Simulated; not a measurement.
LaC2 (I4/mmm, No. 139), treated with PBE-D3(BJ) (PAW).

Settings: plane-wave cutoff 520 eV, scalar-relativistic PAW data made under PBE.

Computed at the level's own relaxed cell.

Problem. Predict the lattice constant a and c axis length.

Solution. 
- lattice constant a = 3.913 Å
- c axis length = 6.541 Å

Spin–orbit coupling is not included.

The computed numbers hold no vibrational or temperature effects.

The result took roughly 3 core-minutes.

The program is a quantum-chemistry and plane-wave code.
